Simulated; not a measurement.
Start of a relaxation of WS2 on BP-ML (WS2 trigonal-prismatic (1H); BP-ML is planar boron phosphide; facing S atop B, held by symmetry; BP-ML a predicted or substrate-bound sheet, here free; layers strained to one cell):

```xyz
5
Lattice="3.2058 0.0000 0.0000 -1.6029 2.7763 0.0000 0.0000 0.0000 24.4900" Properties=species:S:1:pos:R:3 pbc="T T T"
B      0.0000     1.8509     9.0000
P      1.6029     0.9254     9.0000
S      0.0000     1.8509    12.3500
W      0.0000     0.0000    13.9200
S      0.0000     1.8509    15.4900
```

Calculation: PBE+D3(BJ) (plane waves to 420 eV, PAW). Scalar-relativistic, without spin–orbit coupling. Its k-point mesh 12×12×1, Fermi–Dirac width 0.01 eV. A dipole correction is on.

Held fixed: the whole cell; free forces relaxed under 0.012 eV/Å.

Task: What does it relax into, and how much energy is released?

Result: The energy falls by 0.006 eV, and the end has space group P3m1, which the start had and the run cannot lower; the largest move of an atom within the cell is 0.068 Å (B1).

```xyz
5
Lattice="3.2058 0.0000 0.0000 -1.6029 2.7763 0.0000 0.0000 0.0000 24.4900" Properties=species:S:1:pos:R:3 pbc="T T T"
B      0.0000     1.8509     8.9320
P      1.6029     0.9254     8.9336
S      0.0000     1.8509    12.4064
W      0.0000     0.0000    13.9639
S      0.0000     1.8509    15.5241
```
